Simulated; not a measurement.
Start from GeO$_{2}$ (space group P3_121, No. 152; a = 5.093 Å, c = 5.768 Å).

(Cell as relaxed with PBE.)

Levels (PAW): PBE (420 eV, scalar-relativistic without spin-orbit coupling); r2SCAN (500 eV, no SOC).

Each level relaxes its own structure.

```csv
base,PBE,r2SCAN
volume per atom,14.40 Å³,13.59 Å³
lattice parameter a,5.093 Å,4.989 Å
band gap,3.22 eV,4.22 eV
```

Perturbation: a hydrostatic pressure of 30 GPa.

| quantity | PBE | r2SCAN |
|---|---|---|
| band gap | 3.22 eV | 4.24 eV |
| volume per atom | 9.72 Å³ | 9.50 Å³ |
| gap character | indirect, K–Γ (62 % along) → Γ | indirect, k = (0.125, 0.125, 0) in the run's primitive reciprocal basis → Γ |
| smallest direct gap | 3.23 eV | 4.25 eV |

PBE's band gap lies 1.026 eV below r2SCAN's; PBE's volume per atom lies 0.22 Å³ above r2SCAN's (2.3 %); they agree on the gap character, since k = (0.125, 0.125, 0) is the point about 62 % along K–Γ; PBE's smallest direct gap lies 1.02 eV below r2SCAN's. Neither level is exact; r2SCAN is the comparison here, not a measurement.

Load acts through the strain it causes; cell and atoms are relaxed under it. Whether these cells are dynamically stable was not tested. Competing high-pressure phases were not computed.
